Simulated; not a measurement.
A structure of diamond-type Ge, (110) cell, strained to Ge +1.0% (held in plane at the lattice of Ge strained by +1 %) (the substrate's cell is 0.3 % off cubic on its mesh, so the two in-plane strains differ) off equilibrium:

```yaml
crystal:
  lattice:
    - [4.11842, 0.00000, 0.00000]
    - [0.00000, 5.80815, 0.00000]
    - [0.00000, 0.00000, 4.04910]
  atoms:
    - { symbol: Ge, position: [0.00000, 0.00000, 0.00000] }
    - { symbol: Ge, position: [0.50000, 0.25000, 0.00000] }
    - { symbol: Ge, position: [0.50000, 0.50000, 0.50000] }
    - { symbol: Ge, position: [0.00000, 0.75000, 0.50000] }
```

All values below come from PBE (plane waves to 420 eV, PAW). Scalar-relativistic, without spin–orbit coupling. Its k-point mesh 8×6×8, Fermi–Dirac width 0.01 eV.

### Question
What forces act on the atoms (eV/Å, in the order given), and what is the pressure?

### Answer
```json
[
 {"atom": "Ge1", "Fx": "0.000", "Fy": "0.126", "Fz": "0.000"},
 {"atom": "Ge2", "Fx": "0.000", "Fy": "-0.126", "Fz": "0.000"},
 {"atom": "Ge3", "Fx": "0.000", "Fy": "0.126", "Fz": "0.000"},
 {"atom": "Ge4", "Fx": "0.000", "Fy": "-0.126", "Fz": "0.000"}
]
```

Pressure: -0.68 GPa.
